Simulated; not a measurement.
Si (diamond structure), cut as [112] wire, round, centred on atom, 0.68 nm across, its surface passivated with hydrogen (12 Si and 14 H atoms per period); geometry relaxed with PBE. The relaxation kept the symmetry of its start, so a lower minimum of less symmetry isn't excluded. The period along the axis is held at the bulk value. With PBE the gap on the k-mesh of the run is 3.18 eV. k-points: Γ-centred 1×1×4 mesh; occupations: Fermi-Dirac, 0.020 eV; spin polarisation not allowed. No spin-orbit coupling.

Task: What gap does HSE06 give on the same geometry and mesh?

Result: 3.98 eV, wider by 0.80 eV.
